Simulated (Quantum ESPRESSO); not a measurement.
A zone-centre phonon calculation of CaSi2Rh2 (I4/mmm, 5 atoms in the cell) with Quantum ESPRESSO.

Computed with LDA (PZ), GBRV 1.5 ultrasoft (LDA) pseudopotentials (plane waves; Quantum ESPRESSO 7.5).

```xyz
5
Lattice="-2.0510 2.0510 5.0195 2.0510 -2.0510 5.0195 2.0510 2.0510 -5.0195" Properties=species:S:1:pos:R:3 pbc="T T T"
Ca     0.0000     0.0000     0.0000
Si     0.0000     0.0000     6.2984
Si     0.0000     0.0000     3.7407
Rh     0.0000     2.0510     2.5098
Rh     2.0510     0.0000     2.5098
```

Reference input (self-consistent single point, DFT, LDA (PZ), plane waves, GBRV 1.5 ultrasoft (LDA) pseudopotentials): ecutwfc = 40 Ry; ecutrho = 320 Ry; occupations = smearing; smearing = gauss; degauss = 0.0073499 Ry; potentials = {Ca: ca_lda_v1.uspp.F.UPF, Si: si_lda_v1.uspp.F.UPF, Rh: rh_lda_v1.4.uspp.F.UPF}; K_POINTS = automatic 5 5 5 0 0 0; conv_thr = 1e-10 Ry; mixing_beta = 0.5. This run's input differs from it in these lines:

```diff
@@ -12,4 +12,4 @@
    ntyp = 3
-   ecutwfc = 40
-   ecutrho = 320
+   ecutwfc = 28
+   ecutrho = 224
    occupations = 'smearing'
```

Step 2 (ph.x):

```fortran
phonons at the zone centre
&inputph
   prefix = 'ca(sirh)2'
   outdir = './out'
   tr2_ph = 1.0d-14
   fildyn = 'dyn.G'
/
0.0 0.0 0.0
```

Step 3 (dynmat.x):

```fortran
&input
   fildyn = 'dyn.G'
   asr = 'crystal'
/
```

The program printed (abridged):

Output of step 1:

```
     Self-consistent Calculation

     iteration #  1     ecut=    28.00 Ry     beta= 0.50

     negative rho (up, down):  1.119E-01 0.000E+00

     total energy              =    -436.34238132 Ry
     estimated scf accuracy    <       1.41951430 Ry

     iteration #  2     ecut=    28.00 Ry     beta= 0.50

     negative rho (up, down):  1.103E-01 0.000E+00

     total energy              =    -436.52269600 Ry
     estimated scf accuracy    <       2.67639369 Ry

     iteration #  3     ecut=    28.00 Ry     beta= 0.50

     negative rho (up, down):  1.114E-01 0.000E+00

     total energy              =    -436.93125914 Ry
     estimated scf accuracy    <       0.02150599 Ry

   [... 7 blocks of this kind left out ...]

     iteration # 11     ecut=    28.00 Ry     beta= 0.50

     negative rho (up, down):  1.124E-01 0.000E+00

     total energy              =    -436.93522336 Ry
     estimated scf accuracy    <          4.5E-09 Ry

     iteration # 12     ecut=    28.00 Ry     beta= 0.50

     negative rho (up, down):  1.124E-01 0.000E+00
     End of self-consistent calculation

     the Fermi energy is    12.6516 ev

!    total energy              =    -436.93522336 Ry
     estimated scf accuracy    <          6.6E-12 Ry
     smearing contrib. (-TS)   =      -0.00091636 Ry
     internal energy E=F+TS    =    -436.93430701 Ry

     convergence has been achieved in  12 iterations

     negative rho (up, down):  1.124E-01 0.000E+00

     Forces acting on atoms (cartesian axes, Ry/au):

     atom    1 type  1   force =     0.00000000    0.00000000    0.00000000
     atom    2 type  2   force =     0.00000000    0.00000000    0.01312807
     atom    3 type  2   force =     0.00000000    0.00000000   -0.01312807
     atom    4 type  3   force =     0.00000000    0.00000000    0.00000000
     atom    5 type  3   force =    -0.00000000   -0.00000000    0.00000000

     Total force =     0.018566     Total SCF correction =     0.000002

     negative rho (up, down):  1.124E-01 0.000E+00
          total   stress  (Ry/bohr**3)                   (kbar)     P=     -555.26
  -0.00376242  -0.00000000   0.00000000         -553.47       -0.00        0.00
   0.00000000  -0.00376242  -0.00000000            0.00     -553.47       -0.00
   0.00000000   0.00000000  -0.00379890            0.00        0.00     -558.84

   JOB DONE.
```

Output of step 2:

```
     Reading xml data from directory:

     ./out/ca(sirh)2.save/

     G-vector sticks info
     --------------------
     sticks:   dense  smooth     PW     G-vecs:    dense   smooth      PW
     Sum        1847     925    297                32221    11363    2067

     negative rho (up, down):  1.124E-01 0.000E+00
     Reading collected, re-writing distributed wavefunctions in ./out/

     Number and degeneracy of irreps per q-point
       N         xq(1)         xq(2)         xq(3)   N irreps
       1   0.000000000   0.000000000   0.000000000      10
        1   1   2   2   1   1   1   2   2   2

     Calculation of q =    0.0000000   0.0000000   0.0000000

     phonons at the zone centre

     bravais-lattice index     =            0
   [... lines left out ...]

     Representation     3      2 modes -  To be done

     Representation     4      2 modes -  To be done

     Representation     5      1 modes -  To be done

     Representation     6      1 modes -  To be done

     Representation     7      1 modes -  To be done

     Representation     8      2 modes -  To be done

     Representation     9      2 modes -  To be done

     Representation    10      2 modes -  To be done

     Alpha used in Ewald sum =   2.0000

     negative rho (up, down):  1.124E-01 0.000E+00
     Representation #   1 mode #   1

     Self-consistent Calculation

      iter #   1   av.it.:   5.9
      thresh= 1.000E-02 alpha_mix =  0.700 |ddv_scf|^2 =  3.278E-06

      iter #   2   av.it.:  15.0
      thresh= 1.810E-04 alpha_mix =  0.700 |ddv_scf|^2 =  3.449E-05

   [... 4 blocks of this kind left out ...]

      iter #   7   av.it.:  14.1
      thresh= 1.688E-07 alpha_mix =  0.700 |ddv_scf|^2 =  4.640E-15
     End of self-consistent calculation

     Convergence has been achieved

     Representation #   2 mode #   2

     Self-consistent Calculation

      iter #   1   av.it.:   8.9
      thresh= 1.000E-02 alpha_mix =  0.700 |ddv_scf|^2 =  8.874E-06

      iter #   2   av.it.:  14.8
      thresh= 2.979E-04 alpha_mix =  0.700 |ddv_scf|^2 =  2.558E-06

   [... 3 blocks of this kind left out ...]

      iter #   6   av.it.:  15.4
      thresh= 3.821E-08 alpha_mix =  0.700 |ddv_scf|^2 =  8.928E-16

     End of self-consistent calculation

     Convergence has been achieved

   [... 7 blocks of this kind left out ...]

     Representation #  10 modes #  14  15

     Self-consistent Calculation

      iter #   1   av.it.:   8.8
      thresh= 1.000E-02 alpha_mix =  0.700 |ddv_scf|^2 =  1.073E-06

      iter #   2   av.it.:  16.9
   [... lines left out ...]
     freq (   4-   5) =        161.0  [cm-1]   --> E_u  X_5' M_5'  I
     freq (   6-   6) =        166.3  [cm-1]   --> B_1g X_2  M_2   R
     freq (   7-   7) =        177.3  [cm-1]   --> A_2u X_4' M_4'  I
     freq (   8-   9) =        207.3  [cm-1]   --> E_g  X_5  M_5   R
     freq (  10-  10) =        314.7  [cm-1]   --> A_2u X_4' M_4'  I
     freq (  11-  12) =        330.8  [cm-1]   --> E_u  X_5' M_5'  I
     freq (  13-  14) =        342.4  [cm-1]   --> E_g  X_5  M_5   R
     freq (  15-  15) =        377.7  [cm-1]   --> A_1g X_1  M_1   R
   JOB DONE.
```

Output of step 3:

```
     diagonalizing the dynamical matrix ...

 q =      0.00000000     0.00000000     0.00000000
 **************************************************************************
     freq (    1) =      -0.000000 [THz] =      -0.000002 [cm-1]
 ( -0.335020   0.000000    -0.095695   0.000000    -0.280364   0.000000   )
 ( -0.335020   0.000000    -0.095695   0.000000    -0.280364   0.000000   )
 ( -0.335020   0.000000    -0.095695   0.000000    -0.280364   0.000000   )
 ( -0.335020   0.000000    -0.095695   0.000000    -0.280364   0.000000   )
 ( -0.335020   0.000000    -0.095695   0.000000    -0.280364   0.000000   )
     freq (    2) =       0.000000 [THz] =       0.000001 [cm-1]
 (  0.258268   0.000000     0.112979   0.000000    -0.347179   0.000000   )
   [... lines left out ...]
     freq (   15) =      11.324469 [THz] =     377.743629 [cm-1]
 (  0.000000   0.000000    -0.000000   0.000000     0.000000   0.000000   )
 (  0.000000   0.000000    -0.000000   0.000000     0.707107   0.000000   )
 (  0.000000   0.000000     0.000000   0.000000    -0.707107   0.000000   )
 (  0.000000   0.000000    -0.000000   0.000000    -0.000000   0.000000   )
 (  0.000000   0.000000     0.000000   0.000000     0.000000   0.000000   )
 **************************************************************************
```

The run converged in 12 iterations. 

Summary of the result:
| Property | Value |
|---|---|
| Free energy E − TS | -5944.8066 eV |
| Fermi level (on the code's own zero) | 12.65 eV |
| Pressure | -55.53 GPa |
| Largest force (vector length) | 0.338 eV/Å |
| Zone-centre frequencies (cm⁻¹; negative means imaginary) | 0, 0, 0, 161, 161, 166, 177, 207, 207, 315, 331, 331, 342, 342, 378 |

The starting cell comes from a database of computed structures (which also holds hypothetical and non-ambient phases and stackings), without a prior relaxation at this level. Its lattice was rescaled by up to half a per cent. Spin polarisation is off. The pressure is mostly an artefact of the low cutoff: at 40 Ry the same cell gives -8.5 GPa. The total energy isn't converged at 28 Ry either.
